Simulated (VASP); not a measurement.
# Pt: transverse stress against strain

Pt (fcc, Fm-3m, 15.595 Å³/atom at rest, cube axes along x, y and z) under a strain ε along a cube axis (axis z), the other axes held. PBE in VASP (plane waves, PAW), 480 eV, 20×20×20 Γ-centred mesh, Methfessel-Paxton smearing 0.10 eV; no ions are relaxed, as the cell holds one atom, which symmetry keeps free of force. Stress is positive for a compressed cell.

Here s stands for strain and y for stress xx.

| strain (%) | stress xx (GPa) |
|---|---|
| -3.00 | ? |
| -1.50 | 3.78 |
| -1.00 | 2.54 |
| -0.50 | 1.36 |
| 0.00 | 0.23 |
| 0.50 | -0.85 |
| 1.00 | -1.88 |
| 1.50 | -2.87 |

Fit y of the 7 rows that show it with a straight line. Means: s 0, y 0.330. About the means, the sum of products is -15.500 and the sum of squares of s is 7.0000; the slope is their ratio. Least squares gives y = 0.330 - 2.2143·s. Residuals (row less fit): 0.129, -0.004, -0.077, -0.100, -0.073, 0.004, 0.121; standard error 0.103 (degrees of freedom: 5). The slope gives the elastic constant C12 = 221 ± 4 GPa.

### Question
What does the fit predict for y at s = -3.00, and how far is the calculated value from it?

### Answer
y = 0.330 - 2.2143 × (-3.0) = 6.973 GPa. The calculation gives 7.82 GPa, 0.847 GPa above the prediction (7.9 % of the range of y in the table). The row lies outside the fitted rows, so this is an extrapolation. From the scatter of the fitted rows alone, a prediction at this place has a standard error of 0.160 GPa, so the miss is 5.3 times that.

One order more, fitted to all 13 runs of the series, follows each within 0.03, so the miss is the next term of a smooth law. In a metal these values are sensitive to mesh and smearing; energies are taken to zero smearing, stresses follow the free energy. Rows are the converged runs of the series near zero and its far end; series whose fitted rows scatter by over a few per cent of the range, as at a crossing or softening among them, aren't shown in this form. Most that stay on the fit to the last digits aren't either.
